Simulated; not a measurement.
Response to strain and stress in SrO

Consider SrO in the rock salt structure (space group Fm-3m, No. 225; a = 5.195 Å). Axes: x, y, z lie along the cube axes.

Strains are applied to the cell and any free atomic positions relax; under stress the whole cell relaxes.

Computed with Kohn–Sham DFT with the PBE functional, run with PAW and 420 eV plane waves, no spin-orbit coupling.

### Question
Only one of these has a direct gap. Which?
(A) strain tensor (xx, yy, zz, yz, xz, xy) = (+0.98, −0.26, −0.02, +0.16, +1.86, −0.34) %
(B) uniaxial stress, 5 GPa compression along z
(C) isotropic strain +2.60 %

### Answer
C, isotropic strain +2.60 %. Computed: uniaxial stress, 5 GPa compression along z: indirect, Γ → M; isotropic strain +2.60 %: direct at Γ; strain tensor (xx, yy, zz, yz, xz, xy) = (+0.98, −0.26, −0.02, +0.16, +1.86, −0.34) %: indirect, Γ → V

Beyond what the load breaks, stability against distortions was not tested. k-point labels follow each cell's own Brillouin zone.
